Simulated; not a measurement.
# What pressure 22.5 GPa does to Mg

Consider Mg in the hcp (Mg type) structure (space group P6_3/mmc, No. 194; a = 3.186 Å, c = 5.224 Å).

One thing is altered: cell and atoms relaxed at a pressure of 22.5 GPa.

Method: PBE, PAW, cutoff 420 eV, no spin-orbit coupling. Γ-centred 17×17×9 mesh, Fermi–Dirac width 0.05 eV.

| quantity | base | changed | shift |
|---|---|---|---|
| volume per atom | 22.97 Å³ | 16.54 Å³ | -6.43 Å³ |
| density | 1.76 g/cm³ | 2.44 g/cm³ | +0.68 g/cm³ |
| lattice parameter a | 3.186 Å | 2.864 Å | -0.3228 Å |
| c/a ratio | 1.639 | 1.627 | -0.0129 |
| enthalpy H = E + PV relative to the base's energy | – | +2.67 eV/atom | – |
| band gap | zero | zero | – |

Final structure:

```yaml
crystal:
  lattice:
    - [2.86359, 0.00000, 0.00000]
    - [-1.43180, 2.47994, 0.00000]
    - [0.00000, 0.00000, 4.65768]
  atoms:
    - { symbol: Mg, position: [0.66667, 0.33333, 0.75000] }
    - { symbol: Mg, position: [0.33333, 0.66667, 0.25000] }
```

Load acts through the strain it causes; cell and atoms are relaxed under it. The c/a ratio is sensitive to the k-mesh: on a 12×12×6 mesh the base relaxes to about a = 3.210 Å and c = 5.145 Å. The small shift in c/a is therefore not resolved, not even in sign. Whether these cells are dynamically stable was not tested. No other phases were tried under pressure.
